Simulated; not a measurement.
Consider Ge₂Sb₂Te₅ (space group P-3m1, No. 164; a = 4.2933 Å, c = 17.6342 Å).

The values are results of PBE (plane waves to 420 eV, PAW, no SOC), not measurements.

One change was made to it. Results:

The shortest interatomic distance shrinks by 0.139 Å (3.000 Å → 2.861 Å); the c/a ratio drops by 0.1098, from 4.107 to 3.998; the band gap goes from 0.53 eV to zero.

Task: Name the change that was made.
A. pressure 0.9 GPa
B. pressure 4.5 GPa
C. pressure 30 GPa
D. pressure 9 GPa

Result: D, pressure 9 GPa. For comparison, the shortest interatomic distance in the other runs: pressure 0.9 GPa gives 2.983 Å; pressure 30 GPa gives 2.679 Å; pressure 4.5 GPa gives 2.922 Å.

The mesh was chosen for an insulator and is coarse for the gapless case. With Sb and Te present, leaving out spin-orbit coupling can change the band edges. Load acts through the strain it causes; cell and atoms are relaxed under it. Stability against distortions was not tested. Competing high-pressure phases were not computed. All final runs are without spin polarisation. A zero or small gap of Ge2Sb2Te5 under pressure 9 GPa, Ge2Sb2Te5 under pressure 0.9 GPa and Ge2Sb2Te5 under pressure 4.5 GPa can be the functional's error rather than a property of the material.

The program is a code for electronic structure.
